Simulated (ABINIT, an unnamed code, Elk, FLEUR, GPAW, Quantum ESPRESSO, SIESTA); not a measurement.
Code comparison for Ti₃In (Fm-3m, 4 atoms in the cell)

Self-consistent single point, at a second geometry (lattice scaled by 0.98). First geometry:

```yaml
crystal:
  lattice:
    - [0.00000, 3.32106, 3.32106]
    - [3.32106, 0.00000, 3.32106]
    - [3.32106, 3.32106, 0.00000]
  atoms:
    - { symbol: Ti, position: [0.75000, 0.75000, 0.75000] }
    - { symbol: Ti, position: [0.25000, 0.25000, 0.25000] }
    - { symbol: Ti, position: [0.00000, 0.00000, 0.00000], spin: 1.0 }
    - { symbol: In, position: [0.50000, 0.50000, 0.50000] }
```
(The spins are starting values, not results.)

Shared settings, as the unnamed code writes them: kpoints.mp_grid.grid = 8 8 8; scf.occupations.method = fermi_dirac; scf.occupations.width = 0.1 eV. Potentials and cutoffs stand in the table.

```
code                                                                                                                                      model  ΔF from the first geometry (meV/atom)  pressure (GPa)  size of the net moment (μB/atom)         cutoff
----------------  -----------------------------------------------------------------------------------------------------------------------------  -------------------------------------  --------------  --------------------------------  -------------
SIESTA            GGA PBEsol, numerical atomic orbitals DZP, PseudoDojo PBEsol standard norm-conserving potentials (rewritten from UPF to PSML)                                  -19.7            0.47                              0.38    grid 400 Ry
Quantum ESPRESSO                                                                           PBEsol, GBRV 1.5 ultrasoft (PBESOL) pseudopotentials                                  -10.7            1.68                              0.35          50 Ry
FLEUR                                                                           PBEsol, all-electron FLAPW (FLEUR), scalar-relativistic valence                                   -6.7               –                              0.36  Kmax 4 1/bohr
Elk                                           PBEsol, all-electron FP-LAPW, Elk's shipped species files, APW+lo basis with extra local orbitals                                  -11.2               –                              0.00     rgkmax 7.5
unnamed                                                                                                         PBEsol, PAW files made with PBE                                  -10.3            1.80                              0.36        default
ABINIT                                                                                       PBEsol, PAW (JTH v2.0 PBE PAW, files made for PBE)                                   -8.7            1.65                              0.36          30 Ha
GPAW                                                                                      PBEsol, GPAW PAW datasets PBEsol (made by gpaw-setup)                                   -9.0            1.86                              0.36         850 eV
```

A dash marks a value that a program does not give, or that is left out as unsure.

The net moments differ, which can mean other magnetic states; other values may part for that reason too.

The runs started from a moment on one Ti atom only; antiparallel orders among the three Ti atoms were not tried.

The spread over the programs that give each value: ΔF from the first geometry within 13.0 meV/atom; pressure within 1.39 GPa; size of the net moment within 0.38 μB/atom.

SIESTA uses small atom-centred bases, whose incompleteness enters pressures, forces and empty levels differently from a plane-wave cutoff. FLEUR and Elk treat all electrons, but the usual bases taken here (sphere radii, linearisation, local orbitals, empty states) were not tested for convergence, so the values are no reference for the others. The unnamed code's pressure is given at a fixed set of plane waves, as the other plane-wave codes print theirs; with its correction for the finite basis it is 1.83 GPa. In the pressure, SIESTA (by 1.27) lies more than 1 GPa from the median of the plane-wave programs.

The starting cell comes from a database of computed structures (which also holds hypothetical and non-ambient phases and stackings), without a prior relaxation at this level. For this run, on top of that: lattice scaled by 0.98.

Keys are those of the unnamed code.
